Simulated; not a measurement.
Consider the formation energy of WSi12 (P6/mmm) from the elements. Reaction: W (bcc) + 12 Si (diamond) → WSi12 (P6/mmm). Negative: the products are lower in energy. The value is per atom of the solid.

WSi12 (P6/mmm), 13 atoms in the cell; this is a structure built by hand that this text hasn't matched to a measured one; spin state with PBE: run without spin, k-point mesh 8×6×6 on the run's own vectors.
```
WSi12
1.0
    0.00000     0.00000     5.24808
    7.16591     0.00000     0.00000
   -3.58295     6.20586     0.00000
W Si
1 12
Direct
  0.00000   0.00000   0.00000
  0.73546   0.33348   0.00000
  0.73546   0.33348   0.33348
  0.73546   0.00000   0.33348
  0.73546   0.66652   0.00000
  0.73546   0.66652   0.66652
  0.73546   0.00000   0.66652
  0.26454   0.33348   0.00000
  0.26454   0.33348   0.33348
  0.26454   0.00000   0.33348
  0.26454   0.66652   0.00000
  0.26454   0.66652   0.66652
  0.26454   0.00000   0.66652
```

W (bcc, Im-3m), 1 atom in the cell; spin state with PBE: run without spin, k-point mesh 26×26×26 on the run's own vectors. Conventional cell: a = b = c = 3.184 Å, α = β = γ = 90.00°.

Si (diamond, Fd-3m), 2 atoms in the cell, k-point mesh 10×10×10 on the run's own vectors. Conventional cell: a = b = c = 5.470 Å, α = β = γ = 90.00°.

All numbers come from an electronic-structure code, plane waves with PAW, the program's default PAW set, cutoff 420 eV, 500 eV for r2SCAN. The structures are at rest with PBE; other levels are single points on them. Neutral cells; Fermi-Dirac smearing of at most 0.10 eV in the solids, energies taken to zero width. The lattices are those relaxed with PBE, so at other levels the solids can be strained, which adds to the spread. A dispersion term (D3(BJ), or D4 for r2SCAN) was computed beside these levels and is taken off wherever the name lacks it. No zero-point or thermal terms. The structures are the rest points that the relaxations reached, not proven lowest. The runs are scalar-relativistic, without spin-orbit coupling.

**Question.** Estimate the value that PBE returns for this input.

**Answer.** 0.37 eV/atom, for W (bcc) + 12 Si (diamond) → WSi12 (P6/mmm).

**Question.** How does the value move with the functional?

**Answer.** 
| Method | value (eV/atom) | less PBE |
|---|---|---|
| r2SCAN | 0.46 | 0.09 |

The levels span 0.09 eV/atom, from PBE (0.37) to r2SCAN (0.46).
